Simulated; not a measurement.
# A computed series for Au: response to strain

The parent structure is Au in the fcc (Cu type) structure (space group Fm-3m, No. 225; a = 4.083 Å; relaxed with 0.1 eV smearing). Axes: x, y, z lie along the cube axes.

Strains are applied to the cell and any free atomic positions relax; under biaxial strain the out-of-plane vector relaxes too.

Computed with plane-wave PAW DFT at the PBEsol level (unnamed code 420 eV), without spin-orbit coupling.

Candidates:
(a) biaxial strain −2.50 %, plane normal [111], relaxed out of plane
(b) biaxial strain +2.50 %, plane normal [111], relaxed out of plane
(c) biaxial strain −1.67 %, plane normal [111], relaxed out of plane
(d) biaxial strain +0.83 %, plane normal [111], relaxed out of plane
(e) biaxial strain −1.25 %, plane normal [111], relaxed out of plane

Notes on the quantities. in-plane stress: mean in-plane stress (compression positive).

### Question
Order them by in-plane stress, lowest first.

### Answer
(b) biaxial strain +2.50 %, plane normal [111], relaxed out of plane (-3.0 GPa), (d) biaxial strain +0.83 %, plane normal [111], relaxed out of plane (-1.4 GPa), (e) biaxial strain −1.25 %, plane normal [111], relaxed out of plane (+2.5 GPa), (c) biaxial strain −1.67 %, plane normal [111], relaxed out of plane (+3.4 GPa), (a) biaxial strain −2.50 %, plane normal [111], relaxed out of plane (+5.3 GPa)

Whether these cells are dynamically stable was not tested.
